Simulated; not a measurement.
Take Al2Cu (space group I4/mcm, No. 140) as the base.

```
Al2Cu
1.0
   -3.02971     3.02971     2.43697
    3.02971    -3.02971     2.43697
    3.02971     3.02971    -2.43697
Al Cu
4 2
Direct
  0.65828   0.15828   0.81655
  0.84172   0.65828   0.50000
  0.15828   0.34172   0.50000
  0.34172   0.84172   0.18345
  0.25000   0.25000   0.00000
  0.75000   0.75000   0.00000
```

Cartesian axes are those of the cell as printed.

Calculations: Kohn–Sham DFT with the PBE functional, run with PAW and 420 eV plane waves, no SOC, earlier PAW set.

Strains are applied to the cell and any free atomic positions relax; under biaxial strain the out-of-plane vector relaxes too.

One change was made to it. Results:

The energy increases by 6.1 meV/atom; the pressure (mean of the normal stresses, compression positive) goes from zero to 0.2 GPa.

**Question.** Which change produced these results?
(A) uniaxial strain ε_xx = −3.76 %
(B) tensor shear ε_xz = +3.27 %
(C) biaxial strain +0.91 %, plane normal [001], relaxed out of plane
(D) biaxial strain −0.88 %, plane normal [001], relaxed out of plane
(E) isotropic strain −1.86 %

**Answer.** B, tensor shear ε_xz = +3.27 %. For comparison, the energy relative to the base in the other runs: uniaxial strain ε_xx = −3.76 % gives +11 meV/atom; biaxial strain +0.91 %, plane normal [001], relaxed out of plane gives +1.5 meV/atom; biaxial strain −0.88 %, plane normal [001], relaxed out of plane gives +1.5 meV/atom; isotropic strain −1.86 % gives +15 meV/atom.

A biaxial case was relaxed in a doubled cell and then solved in the primitive one. Without a gap, meshes like the base's 12×12×12 leave anisotropic stresses uncertain by several tenths of a GPa, and small strain energies with them. No phonon test of stability was made. All final runs are without spin polarisation.
